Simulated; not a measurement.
Take TlBr in the CsCl type structure (space group Pm-3m, No. 221; a = 3.915 Å) as the base.

Structures relaxed with DFT with PBEsol, PAW potentials and a 420 eV plane-wave cutoff, scalar-relativistic without spin-orbit coupling.

Base:

Simulated powder pattern, Cu Kα1, λ = 1.54056 Å (kinematic, ideal powder, no thermal factors, no anomalous dispersion; the 10 strongest lines at most, above 2 %, up to 2θ = 90°):

```tsv
2θ (°)	I/Imax (%)	hkl
22.70	20	(100)
32.32	100	(110)
39.85	7.0	(111)
46.35	19	(200)
52.21	10.0	(210)
57.63	39	(211)
67.64	12	(220)
72.36	4.9	(221)
76.96	17	(310)
85.94	4.4	(222)
```

One thing is altered: every lattice vector is shortened by 2.00 %; the atoms relax in the strained cell.

After the change:

Simulated powder pattern, Cu Kα1, λ = 1.54056 Å (kinematic, ideal powder, no thermal factors, no anomalous dispersion; the 10 strongest lines at most, above 2 %, up to 2θ = 90°):

```json
[
 {"2θ (°)": "23.17", "I/Imax (%)": "21", "hkl": "(100)"},
 {"2θ (°)": "32.99", "I/Imax (%)": "100", "hkl": "(110)"},
 {"2θ (°)": "40.70", "I/Imax (%)": "7.0", "hkl": "(111)"},
 {"2θ (°)": "47.35", "I/Imax (%)": "18", "hkl": "(200)"},
 {"2θ (°)": "53.36", "I/Imax (%)": "9.9", "hkl": "(210)"},
 {"2θ (°)": "58.92", "I/Imax (%)": "39", "hkl": "(211)"},
 {"2θ (°)": "69.21", "I/Imax (%)": "12", "hkl": "(220)"},
 {"2θ (°)": "74.08", "I/Imax (%)": "4.9", "hkl": "(221)"},
 {"2θ (°)": "78.83", "I/Imax (%)": "17", "hkl": "(310)"},
 {"2θ (°)": "88.14", "I/Imax (%)": "4.5", "hkl": "(222)"}
]
```

The indices refer to the base's conventional cell; one index is shown for lines that coincide.

No phonon test of stability was made.
